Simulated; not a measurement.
Start from ZrO2 (space group P4_2/nmc, No. 137).

```xyz
6
Lattice="3.5844 0.0000 0.0000 0.0000 3.5844 0.0000 0.0000 0.0000 5.1771" Properties=species:S:1:pos:R:3 pbc="T T T"
Zr     0.0000     0.0000     0.0000
Zr     1.7922     1.7922     2.5886
O      0.0000     1.7922     1.0430
O      0.0000     1.7922     3.6316
O      1.7922     0.0000     1.5455
O      1.7922     0.0000     4.1341
```

Cartesian axes are those of the cell as printed.

Method: plane-wave PAW DFT at the PBEsol level (unnamed code 420 eV), no spin-orbit coupling.

Modification: tensor shear ε_xz = −0.76 % (engineering shear γ = -0.0152); the atoms relax in the strained cell.

Question: Predict the stress tensor and what it implies for the stiffness.

Answer: Stress of the strained cell less that of the base (GPa, compression positive):
```
   0.12    0.00    0.47
   0.00    0.01    0.00
   0.47    0.00    0.09
```

Then −Δσ/γ with γ = 2ε = -0.0152 gives relaxed-ion elastic constants: C55 ≈ 31 GPa.

No phonon test of stability was made. This is not the structure that ZrO2 has at room temperature and ambient pressure.
